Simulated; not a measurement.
# Cu on the 1x1 (111) surface of fcc Ni, ferromagnetic, one in a 1x1 cell, started at the site 'bridge Ni-Ni (span 2.5 Å)'

Computed with PBE (plane waves to 420 eV, PAW).

Model: 5-atom slab, 6.0 Å thick at the start under the adsorbate (thin: gaps and levels are the slab's own), 14x14x1 mesh, Fermi-Dirac 0.1 eV, dipole correction, 2 atoms held, the rest relaxed; held to the start's symmetry, so lower structures may exist; spin-polarised, no spin-orbit, no U, no dispersion correction. At the end it is bonded to 3 Ni. In PBE it is, or lies within 0.03 eV of, the lowest of the starts that converged.

```json
{
  "adsorption energy against an atom of fcc Cu": "-0.15 eV",
  "work_function_of_the_top_face": "4.94 eV",
  "change_of_the_work_function": "-0.14 eV",
  "change_of_the_step_from_the_bottom_to_the_top_vacuum_level_against_the_clean_slab": "-0.13 eV",
  "energy_released_by_relaxation": "0.12 eV",
  "height of the binding atom over the mean of the host atoms within 0.3 Å of the top one": "2.082 Å",
  "magnetic_moment_of_the_cell": "2.50 μB",
  "nearest_host_atoms_of_the_binding_atom": "3 Ni at 2.53 Å",
  "largest_move_of_a_host_atom": "0.02 Å",
  "note": "in the relaxation the adsorbate left its starting site by 0.7 Å",
  "cost": "very roughly 11 core-minutes"
}
```

A negative adsorption energy means that the adsorbate is more stable on the surface than in its reference.
